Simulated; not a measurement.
```
CELL_PARAMETERS angstrom
      3.20406     0.00000     0.00000
     -1.60203     2.77480     0.00000
      0.00000     0.00000    30.53078
ATOMIC_POSITIONS crystal
  Hf 0.00000 0.00000 0.00000
  Hf 0.33333 0.66667 0.08351
  Hf 0.00000 0.00000 0.16705
  Hf 0.33333 0.66667 0.25000
  Hf 0.00000 0.00000 0.33295
  Hf 0.33333 0.66667 0.41649
  Hf 0.00000 0.00000 0.50000
  Hf 0.66667 0.33333 0.58351
  Hf 0.00000 0.00000 0.66705
  Hf 0.66667 0.33333 0.75000
  Hf 0.00000 0.00000 0.83295
  Hf 0.66667 0.33333 0.91649
```

Computed with PBE (plane waves to 420 eV, PAW). Scalar-relativistic, without spin–orbit coupling. Its k-point mesh 27×27×4, Fermi–Dirac width 0.1 eV.

This stack holds a planar fault. Which, and at what energy?

2 × I1 fault in 2H of Hf, layers chhhhhchhhhh; about 175 mJ/m² each.
